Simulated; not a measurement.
AuAl2: strain along the normal

AuAl2 (fluorite, Fm-3m, 18.555 Å³/atom at rest) under an equal strain ε in the (111) plane with the normal axis free, as in a coherent film. PBE in a plane-wave DFT program (PAW, default set), 420 eV, 17×17×17 Γ-centred mesh, Fermi-Dirac smearing 0.10 eV; ions are relaxed within the symmetry of each cell.

Here s stands for strain and y for normal strain.

| strain (%) | normal strain (%) |
|---|---|
| -1.25 | 1.10 |
| -0.83 | 0.72 |
| -0.42 | 0.35 |
| 0.00 | 0.00 |
| 0.42 | -0.34 |
| 0.83 | -0.67 |
| 1.25 | -0.99 |
| 2.50 | ? |

Fit y of the 7 rows that show it with a straight line. Means: s 0, y 0.024. About the means, the sum of products is -4.0560 and the sum of squares of s is 4.8556; the slope is their ratio. Least squares gives y = 0.024 - 0.8353·s. Residuals (row less fit): 0.032, 0.003, -0.025, -0.024, -0.013, -0.001, 0.030; standard error 0.026 (degrees of freedom: 5). The slope, -0.84 ± 0.01, is the elastic response of the normal axis.

Q: What does the fit predict for y at s = 2.50, and how far is the calculated value from it?

A: y = 0.024 - 0.8353 × 2.50 = -2.064%. The calculation gives -1.89%, 0.174% above the prediction (5.8 % of the range of y in the table). The row lies outside the fitted rows, so this is an extrapolation. From the scatter of the fitted rows alone, a prediction at this place has a standard error of 0.040%, so the miss is 4.3 times that.

One order more, fitted to all 13 runs of the series, follows each within 0.01, so the miss is the next term of a smooth law. In a metal these values are sensitive to mesh and smearing; energies are taken to zero smearing, stresses follow the free energy. Rows are the converged runs of the series near zero and its far end; series whose fitted rows scatter by over a few per cent of the range, as at a crossing or softening among them, aren't shown in this form. Most that stay on the fit to the last digits aren't either.
